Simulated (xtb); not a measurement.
xtb 6.7.1, GFN2-xTB: In(Me)2(OH)(OH2) (O.[CH3][In]([CH3])[OH]), 14 atoms. The geometry is a generated start, not checked to be a minimum at this level.

| Property | Result |
|---|---|
| run flags | --grad |
| method | GFN2-xTB |
| --acc | 1 (default) |
| --etemp (K) | 300 (default) |
| basis functions | 35 |
| valence electrons | 32 |

```xyz
14

In     0.1808    -0.1725    -0.2470
C      1.0610     1.8391    -0.6459
H      1.9106     1.7657    -1.3166
H      1.3863     2.2845     0.2909
H      0.2915     2.4564    -1.1044
C      0.8082    -2.1578     0.5563
H      1.1765    -2.0320     1.5692
H      1.5866    -2.5979    -0.0617
H     -0.0673    -2.8027     0.5617
O     -1.6441    -0.3229    -1.1273
H     -1.7860    -0.9855    -1.8008
O     -1.4134     0.7197     1.3747
H     -1.9532     0.3349     0.6624
H     -1.5374     1.6709     1.2884
```

One run each on 1 thread. Values of broydamp tried: 0.02, 0.05, 0.1, 0.2, 0.4 (default), 0.6, 0.8, 1.

Question: Predict the course of the SCC iterations along this series.

Answer: Fewest SCC iterations, within one of each other: 0.4 (default) with 11, 0.6 with 12. The count rises to 17 at 0.02. All converge to one solution.

```csv
broydamp,SCC iterations,end
0.02,17,same solution
0.05,16,same solution
0.1,15,same solution
0.2,13,same solution
0.4 (default),11,same solution
0.6,12,same solution
0.8,13,same solution
1,14,same solution
```
